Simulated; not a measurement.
Consider a (110) superlattice of 1 layers of Sn and 19 of CdTe (both in the zinc blende type), in-plane lattice that of Sn; the cell holds Sn2Cd19Te19; the substrate's cell, relaxed on its own mesh, departs from cubic by 0.1 %.

Calculation: PBE (plane waves to 420 eV, PAW). No spin–orbit coupling; with elements this heavy it can move edges by tenths of an eV. Its k-point mesh 7×5×1, Fermi–Dirac width 0.01 eV.

### Question
Predict its period and gap.

### Answer
period: 46.71 Å
in-plane lattice vector: 4.710 Å
strain of bulk CdTe held on this lattice, in plane and along the normal: +0.66 and +0.52 %, then -0.49 %
PBE gap of the superlattice over the mesh and listed points off it: 0.22 eV
